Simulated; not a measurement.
Strongest site found for several adsorbates on fcc Al (111).

All values below come from PBE (plane waves to 420 eV, PAW).

Counted are starts at which the adsorbate stayed whole and on top. Thin slabs; no dispersion, zero-point or thermal terms; negative values mean more stable than the reference in the table. A metal atom with a positive value can still be bound to the surface, only less strongly than in its own bulk metal.

| adsorbate, area an adsorbate | reference | bonded to | E_ads (eV) | shortest bond to the host (Å) |
|---|---|---|---|---|
| Pt, 28 Å² | an atom of fcc Pt | 3 Al | -0.57 | 2.38 |
| NH2, 28 Å² | NH3(g) − ½ H2(g) | 2 Al | -0.36 | 2.03 |
| SiH3, 28 Å² | SiH4(g) − ½ H2(g) | Al | ___ | 2.50 |
| Li, 7 Å² | an atom of bcc Li | 3 Al | ___ | 2.78 |
| Ru, 28 Å² | an atom of hcp Ru | 4 Al | 1.25 | 2.31 |
| Al, 28 Å² | an atom of fcc Al | 3 Al | 0.82 | ___ |

**Question.** What belongs in the gaps?

**Answer.** 
- SiH3, 28 Å², E_ads (eV): 0.02
- Li, 7 Å², E_ads (eV): -0.17
- Al, 28 Å², shortest bond to the host (Å): 2.67
